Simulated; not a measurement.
# ZrC: biaxial strain −1.25 %, plane normal [111], relaxed out of plane

Take ZrC in the rock salt structure (space group Fm-3m, No. 225; a = 4.7088 Å; relaxed with 0.1 eV smearing) as the base. Axes: x, y, z lie along the cube axes.

One thing is altered: compressive biaxial strain of 1.25 % in the plane normal to [111], as in epitaxy on a mismatched substrate; the out-of-plane cell vector and the atoms relax.

The values are results of PBE, PAW, 420 eV (no spin-orbit coupling), not measurements. Γ-centred 21×21×21 mesh, Fermi–Dirac width 0.1 eV.

The volume per atom decreases by 0.23 Å³ (13.05 Å³ → 12.82 Å³) and the space group becomes R-3m (No. 166) (base: Fm-3m (No. 225)). The shortest interatomic distance decreases by 0.026 bohr to 4.423 bohr and the energy grows by 6.3 meV/atom. The pressure (mean of the normal stresses, compression positive) goes from zero to 4.2 GPa and the band gap stays zero. The out-of-plane strain is +0.71 % and the ratio −ε⊥/ε∥ comes out as 0.57. The mean in-plane stress (compression positive) is +6.3 GPa.

Stability against distortions was not tested. All final runs are without spin polarisation.
